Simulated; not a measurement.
Functionals compared on H on the 1x1 (10-10) surface of wurtzite ZnO (cut with top plane O + Zn), one in a 2x1 cell, started at the site 'top O', in the program (plane waves, PAW). The structure was relaxed with PBE; the other rows are single points on it, each with its references at the same level. Cutoff 420 eV (500 eV for r2SCAN). The points keep PBE's geometry, so the relaxation of a polaron and the settling of charge on one site are left out.

Host crystal: wurtzite ZnO, with a band gap (PBE, scalar-relativistic without spin-orbit coupling).

Model: 33-atom slab, 9.4 Å thick at the start under the adsorbate (thin: gaps and levels are the slab's own), 3x4x1 mesh, Fermi-Dirac 0.01 eV, dipole correction, 16 atoms held, the rest relaxed; start symmetry kept, larger cells not searched; spin-polarised, no spin-orbit, no U, no dispersion correction. The starting moment vanished. It is one chosen start, not shown to be the lowest state of the adsorbate. These notes are the PBE run's. r2SCAN: The program's check for a lower electronic state was not made. Adsorption energies are against ½ H2(g). A negative adsorption energy means that the adsorbate is more stable on the surface than in its reference.

| functional | adsorption energy (eV) | magnetic moment of the cell (μB) |
|---|---|---|
| PBE | -0.01 | 0.00 |
| RPBE | 0.12 | 0.00 |
| r2SCAN | 0.21 | 0.00 |

The program is a code for electronic structure.
